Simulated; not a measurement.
Base system: BN in the wurtzite structure (space group P6_3mc, No. 186; a = 2.555 Å, c = 4.225 Å). Axes: x lies along a and z along c of the hexagonal cell.

Level of theory: PBE (PAW, no spin-orbit coupling).

Base values:

The valence-band top at Γ comes out as 0.00, 0.00, -0.26 eV.

One thing is altered: uniaxial strain ε_xx = −1.20 %, all other strain components held at zero, atoms relaxed at fixed cell.

Task: How does this affect the stress and valence-band top at Γ?

Result: The stress (xx, yy, zz, yz, xz, xy; compression positive) is (11.51, 1.59, 0.71, 0.00, 0.00, 0.00) GPa; the valence-band top at Γ (three highest levels, from the VBM) goes from 0.00, 0.00, -0.26 eV to 0.00, -0.10, -0.34 eV.

The levels and masses belong to the bands next to the band gap. Stability against distortions was not tested.
